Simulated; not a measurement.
## FeS2 with two functionals, Fe → Bi

Start from FeS2 (space group Pa-3, No. 205; a = 5.404 Å; non-magnetic).

(Cell as relaxed with PBE.)

Levels (PAW, earlier PAW set): PBE (420 eV, no spin-orbit coupling); PBEsol (420 eV, no SOC).

Each level relaxes its own structure.

```
base                      PBE    PBEsol
-------------------  --------  --------
volume per atom      13.15 Å³  12.57 Å³
lattice parameter a  540.4 pm  532.4 pm
band gap              0.39 eV   0.24 eV
```

The change: every Fe is replaced by Bi, then cell and atoms are relaxed.

| quantity | PBE | PBEsol |
|---|---|---|
| largest site moment | 0.37 μB | (withheld) |
| volume per atom | 26.21 Å³ | (withheld) |

**Question.** Predict the PBEsol column.

**Answer.** 
- largest site moment, PBEsol: 0.32 μB
- volume per atom, PBEsol: 24.99 Å³

PBE's largest site moment lies 0.05 μB above PBEsol's; PBE's volume per atom lies 1.22 Å³ above PBEsol's (4.9 %). Neither level is exact; PBEsol is the comparison here, not a measurement.

The magnetic state is the one reached from the starting moments; the real material's order can differ, and small cells can't hold many antiferromagnetic ones. Spin-orbit coupling, missing from the scalar runs, can matter with Bi. No phonon test of stability was made. As relaxed here, BiS2 is a hypothetical phase, not in the database extracts checked. Seeded moments were not kept for the base. Spin-polarised in the final run: PBE BiS2 and PBEsol BiS2; the other runs are not. The zero or small gap of FeS2 can change with the level of theory.
